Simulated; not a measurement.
Take CdO in the rock salt structure (space group Fm-3m, No. 225) as the base.

```yaml
crystal:
  lattice:
    - [0.00000, 2.38379, 2.38379]
    - [2.38379, 0.00000, 2.38379]
    - [2.38379, 2.38379, 0.00000]
  atoms:
    - { symbol: O, position: [0.00000, 0.00000, 0.00000] }
    - { symbol: Cd, position: [0.50000, 0.50000, 0.50000] }
```

Levels (PAW): PBE (420 eV, spin-orbit coupling left out); r2SCAN (500 eV, no spin-orbit coupling).

The geometry is relaxed with PBE.

```
Property       Result
------------  -------
PBE pressure  0.0 GPa
```

With r2SCAN at the same geometry, the pressure goes from zero to -5.3 GPa.

Single points use the geometry relaxed with PBE. Their cutoffs differ, which shifts pressures a little. No phonon test of stability was made. All final runs are without spin polarisation. Gaps under 0.05 eV, about the width of the smearing, are given as zero.
